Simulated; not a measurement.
Start from SnS2 in the CdI2 type structure (space group P-3m1, No. 164; a = 3.6609 Å, c = 5.9642 Å; layered, stacked along the Cartesian z axis).

The values are results of r2SCAN+rVV10 (PAW, no spin-orbit coupling), not measurements.

Base values:

| Quantity | Result |
|---|---|
| Gap between the host's bands | 1.73 eV |

Now apply this change: 0.138 holes added to each cell, a density of 2.0×10^21 cm⁻³, with a uniform compensating background at fixed cell and a 300 K Fermi–Dirac width.

Question: How does this affect the Fermi level from band edge and gap between the host's bands?

Answer: The Fermi level relative to the doped band's edge (positive inside the band; to 0.05 eV) amounts to +0.10 eV; the gap between the host's bands goes up by 0.05 eV (1.73 eV → 1.78 eV).

Carriers are added with a uniform compensating background; total energy and stress of such cells depend on the potential's zero and are not compared; many-body gap narrowing is missing at this level. Stability against distortions was not tested.
